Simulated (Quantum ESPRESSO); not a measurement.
Quantum ESPRESSO run on TiPbO3 (P4mm, 5 atoms in the cell): self-consistent single point.

Level of theory: revPBE, SSSP 1.1.2 efficiency (PBE) pseudopotentials (plane waves; Quantum ESPRESSO 7.5).

```
TiPbO3
1.0
    3.96839     0.00000     0.00000
    0.00000     3.96839     0.00000
    0.00000     0.00000     4.38404
Ti Pb O
1 1 3
Direct
  0.50000   0.50000   0.58251
  0.00000   0.00000   0.12359
  0.00000   0.50000   0.49416
  0.50000   0.00000   0.49416
  0.50000   0.50000   0.99578
```

Reference input (self-consistent single point, DFT, revPBE, plane waves, SSSP 1.1.2 efficiency (PBE) pseudopotentials): ecutwfc = 55 Ry; ecutrho = 440 Ry; occupations = smearing; smearing = gaussian; degauss = 0.0036749 Ry; input_dft = revpbe; K_POINTS = automatic 7 7 6 0 0 0; conv_thr = 1e-09 Ry; mixing_beta = 0.7. This run's input differs from it in these lines:

```diff
@@ -13,4 +13,4 @@
     ntyp = 3
-    ecutwfc = 55
-    ecutrho = 440
+    ecutwfc = 33
+    ecutrho = 264
     occupations = 'smearing'
```

Output (repeated stretches shortened):

```
     Self-consistent Calculation

     iteration #  1     ecut=    33.00 Ry     beta= 0.70

---- Real-time Memory Report at c_bands before calling an iterative solver
           154 MiB given to the printing process from OS
            54 MiB allocation reported by mallinfo(arena+hblkhd)
------------------

     negative rho (up, down):  1.739E-03 0.000E+00

     total energy              =   -1115.76225669 Ry
     estimated scf accuracy    <       0.99936859 Ry

     iteration #  2     ecut=    33.00 Ry     beta= 0.70

---- Real-time Memory Report at c_bands before calling an iterative solver
   [... lines left out ...]
           205 MiB given to the printing process from OS
            87 MiB allocation reported by mallinfo(arena+hblkhd)
------------------

     negative rho (up, down):  1.449E-03 0.000E+00

     total energy              =   -1116.24813809 Ry
     estimated scf accuracy    <          1.1E-09 Ry

     iteration # 14     ecut=    33.00 Ry     beta= 0.70

---- Real-time Memory Report at c_bands before calling an iterative solver
           205 MiB given to the printing process from OS
            87 MiB allocation reported by mallinfo(arena+hblkhd)
------------------

     negative rho (up, down):  1.449E-03 0.000E+00
     End of self-consistent calculation

     the Fermi energy is     9.4857 ev

!    total energy              =   -1116.24813809 Ry
     estimated scf accuracy    <          6.5E-11 Ry
     smearing contrib. (-TS)   =      -0.00000000 Ry
     internal energy E=F+TS    =   -1116.24813809 Ry

      -> PAW hartree energy AE =     180.78022572 Ry
      -> PAW hartree energy PS =    -180.22678143 Ry
      -> PAW xc energy AE      =    -824.28268601 Ry
      -> PAW xc energy PS      =      65.70939843 Ry
      -> total E_H with PAW    =      77.90612733 Ry
      -> total E_XC with PAW   =    -843.34362405 Ry

     convergence has been achieved in  14 iterations

     negative rho (up, down):  1.449E-03 0.000E+00

     Forces acting on atoms (cartesian axes, Ry/au):

   [... lines left out ...]
     Total force =     0.051498     Total SCF correction =     0.000011
   [... lines left out ...]

     negative rho (up, down):  1.449E-03 0.000E+00
          total   stress  (Ry/bohr**3)                   (kbar)     P=     -202.11
  -0.00136218   0.00000000   0.00000000         -200.38        0.00        0.00
   0.00000000  -0.00136218   0.00000000            0.00     -200.38        0.00
   0.00000000   0.00000000  -0.00139743            0.00        0.00     -205.57

   JOB DONE.
```

The run converged in 14 iterations. Against the reference run the free energy rises by 230 meV/atom, the pressure goes from -4.01 to -20.21 GPa, the largest force goes from 1.108 to 1.096 eV/Å and the gap on the mesh stays at 1.975 eV.

The starting cell comes from a database of computed structures (which also holds hypothetical and non-ambient phases and stackings), without a prior relaxation at this level. Its lattice was rescaled by a random factor within 2.5 % of one. Spin-orbit coupling is off. Forces in this geometry exceed 1 eV/Å. At the lowered cutoff the pressure carries the error of an incomplete plane-wave basis.

Cost on one core of a shared machine: roughly 30 s.
